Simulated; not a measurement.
Data:

End structure of the (110) surface of zinc-blende AlAs in its 1x1 cell (cut with top plane Al + As, bottom plane Al + As):

```
CELL_PARAMETERS angstrom
      4.05074     0.00000     0.00000
      0.00000     5.72861     0.00000
      0.00000     0.00000    27.50000
ATOMIC_POSITIONS crystal
  Al 0.50000 0.55695 0.37073
  As 0.00000 0.76052 0.34478
  Al 0.00000 0.97405 0.42348
  As 0.50000 0.22572 0.42655
  Al 0.50000 0.48001 0.50000
  As 0.00000 0.73532 0.50000
  Al 0.00000 0.97409 0.57653
  As 0.50000 0.22576 0.57345
  Al 0.50000 0.55701 0.62927
  As 0.00000 0.76056 0.65522
```

Set-up: 10 atoms, Al5As5, 8.1 Å thick at the start (thin: gaps and levels are the slab's own); mesh 6x4x1; 0.025 eV smearing; dipole correction on; all atoms relaxed; held to the start's symmetry, so lower structures may exist; no spin, no spin-orbit, no U.

Q: Predict the highest filled level below the top vacuum level from PBE run with an electronic-structure code.

A: 5.32 eV

Q: What gap of the slab on its k-mesh does PBE give?

A: 0.82 eV
